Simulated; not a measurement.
MgO (Fm-3m), r2SCAN, rigid bands: Condition of this run: hydrostatic pressure -2 GPa (the target of the relaxation). band gap 5.55 eV, N_c = 5.56e18 cm⁻³ and N_v = 3.09e20 cm⁻³ at 300 K, conductivity masses of 0.370 mₑ (electrons) and 2.31 mₑ (holes). Take k_BT = 0.02585 eV.

**Question.** What thermal injection velocity √(2k_BT/πm) limits a ballistic channel?

**Answer.** 8.84e6 cm/s for electrons and 3.54e6 cm/s for holes, a ratio of √(m_h/m_e) = 2.50, for dilute carriers.

**Question.** Find the intrinsic carrier density and the intrinsic Fermi level.

**Answer.** n_i = √(N_c N_v) exp(−E_g/2k_BT) = 4.14e19 × exp(−107.34) = 1.0e-27 cm⁻³. The level lies (k_BT/2) ln(N_v/N_c) = 52 meV from mid-gap (positive towards the conduction band). Each 0.1 eV added to the gap lowers n_i by a factor of 6.9.

**Question.** A film of it is 5 nm thick. Estimate the confinement energies in an infinite well.

**Answer.** ħ²π²/(2m t²) = 0.376 eV·nm²/(m/mₑ × t²) gives 40.7 meV for electrons and 6.51 meV for holes, so the gap would widen to about 5.60 eV. Finite barriers and nonparabolic bands lower this, and with several valleys or bands the heaviest mass along the normal sets the lowest level, not this average.

Rigid, parabolic bands with the computed gap; masses take one relaxation time for all states. Spin-orbit coupling is left out.
